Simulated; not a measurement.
Given:

```yaml
crystal:
  lattice:
    - [3.60826, 0.00000, 0.00000]
    - [0.00000, 3.60826, 0.00000]
    - [0.00000, 0.00000, 10.91188]
  atoms:
    - { symbol: S, position: [0.50000, 0.00000, 0.67723] }
    - { symbol: S, position: [0.00000, 0.50000, 0.32277] }
    - { symbol: S, position: [0.50000, 0.00000, 0.10753] }
    - { symbol: S, position: [0.00000, 0.50000, 0.89247] }
    - { symbol: Be, position: [0.00000, 0.00000, 0.00000] }
    - { symbol: Be, position: [0.50000, 0.50000, 0.78468] }
    - { symbol: Ca, position: [0.00000, 0.00000, 0.50000] }
    - { symbol: Be, position: [0.50000, 0.50000, 0.21532] }
```

No spin polarisation.

The values are results of PBE, no spin-orbit coupling, not measurements. Settings: 9×9×3 k-points, 0.05 eV Fermi–Dirac smearing.

### Question
Predict the gap character, electron mass and band gap.

### Answer
The gap character (in this cell's own zone, which can be folded) comes out as indirect, Z → M and the electron mass (principal values) comes out as 1.1 mₑ. The band gap is 2.32 eV.

These are small ordered cells, not random alloys; other orderings at the same x differ. Effective masses come from finite differences of ±0.01 Å⁻¹. Relaxations keep the symmetry of their start, so a distortion to a lower symmetry or another phase is not found.
